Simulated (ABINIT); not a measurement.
## Several settings converged on WSi2 (I4mm, 3 atoms in the cell)

```xyz
3
Lattice="-1.6002 1.6002 3.9033 1.6002 -1.6002 3.9033 1.6002 1.6002 -3.9033" Properties=species:S:1:pos:R:3 pbc="T T T"
Si     0.0000     0.0000     5.2413
Si     0.0000     0.0000     2.6152
W      0.0000     0.0000     0.0000
```

Base method: PBE, norm-conserving pseudopotentials (PseudoDojo nc-sr-05 PBE standard) (plane waves; ABINIT 10.0.3).

Base settings: pseudos = [Si.upf, W.upf]; ecut = 37 Ha; ixc = 11; occopt = 7; tsmear = 0.00367493 Ha; ngkpt = 5 5 5; nshiftk = 1; shiftk = 0 0 0; potentials = PseudoDojo nc-sr-05 PBE standard; nband = 16.

The count of work is k-points × plane waves × bands × iterations; it is no time. Core times come from one kind of shared machine, to one figure; runs under 30 s give none.

**The plane-wave cutoff**

The second cell is the first with its lattice scaled by 0.98.

The mesh stays at the base's, so the ladder's end is converged at best in this setting alone.

Only quantities that move along the ladder and can be compared are tabulated.

| ecut | free energy less the last step's (meV/atom) | energy of the compressed cell less the first (meV/atom) | pressure (GPa) | largest difference of a force vector from the last step's (eV/Å) | count of work / last |
|---|---|---|---|---|---|
| 13 Ha | 1457.05 | 80.51 | -29.23 | 0.012 | 0.051 |
| 15 Ha | 882.03 | 68.35 | -21.95 | 0.006 | 0.070 |
| 17 Ha | 504.40 | 69.13 | -14.68 | 0.003 | 0.077 |
| 20 Ha | 187.37 | 68.23 | -4.99 | 0.001 | 0.11 |
| 26 Ha | 15.05 | 67.55 | 4.27 | 0.001 | 0.16 |
| 37 Ha | 1.50 | 67.38 | 5.70 | 0.000 | 0.27 |
| 89 Ha | 0.00 | 67.21 | 5.69 | 0.000 | 1.0 |

Coarsest ecut that holds the free energy within 5 meV/atom of the last step, with all finer ones: 37 Ha, at 0.27 of the last step's count of work; the step before is off by 15 meV/atom.

Coarsest ecut that holds the forces within 0.01 eV/Å of the last step, with all finer ones: 15 Ha, at 0.070 of the last step's count of work; the step before is off by 0.012 eV/Å.

Coarsest ecut that holds the pressure within 0.1 GPa of the last step, with all finer ones: 37 Ha, at 0.27 of the last step's count of work; the step before is off by 1.4 GPa.

At the lowest cutoff the pressure lies 34.9 GPa under the last step's, the usual sign of Pulay stress in an incomplete plane-wave basis.

**The cutoff for other potential files**

Level: DFT, PBE, plane waves, norm-conserving pseudopotentials (PseudoDojo nc-fr-04 PBE standard).

In this ladder: potentials = PseudoDojo nc-fr-04 PBE standard.

The second cell is the first with its lattice scaled by 0.98.

The mesh stays at the base's, so the ladder's end is converged at best in this setting alone.

Only quantities that move along the ladder and can be compared are tabulated.

| ecut | free energy less the last step's (meV/atom) | energy of the compressed cell less the first (meV/atom) | pressure (GPa) | count of work / last | core time / last (rough) |
|---|---|---|---|---|---|
| 17 Ha | 485.37 | 69.46 | -14.05 | 0.10 | – |
| 26 Ha | 13.62 | 67.90 | 4.44 | 0.19 | 0.4 |
| 37 Ha | 1.35 | 67.73 | 5.75 | 0.36 | 0.7 |
| 74 Ha | 0.00 | 67.57 | 5.74 | 1.0 | 1 |

Coarsest ecut that holds the pressure within 0.05 GPa of the last step, with all finer ones: 37 Ha, at 0.36 of the last step's count of work; the step before is off by 1.3 GPa.

Coarsest ecut that holds the free energy within 5 meV/atom of the last step, with all finer ones: 37 Ha, at 0.36 of the last step's count of work; the step before is off by 14 meV/atom.

Coarsest ecut that holds the energy of the compressed cell less the first within 1 meV/atom of the last step, with all finer ones: 26 Ha, at 0.19 of the last step's count of work and about 0.4 of the last step's time; the step before is off by 1.9 meV/atom.

At the lowest cutoff the pressure lies 19.8 GPa under the last step's, the usual sign of Pulay stress in an incomplete plane-wave basis.

On the base run: the starting cell has typed, rounded lattice constants, without a prior relaxation at this level. Its lattice was rescaled by up to half a per cent. One atom was moved a little off its site on purpose. Spin polarisation is off. In the base run, with a pressure of about 6 GPa the cell is away from its equilibrium volume at this level. Without a gap this mesh is coarse (it stands for a supercell whose shortest vector is 16 Å).
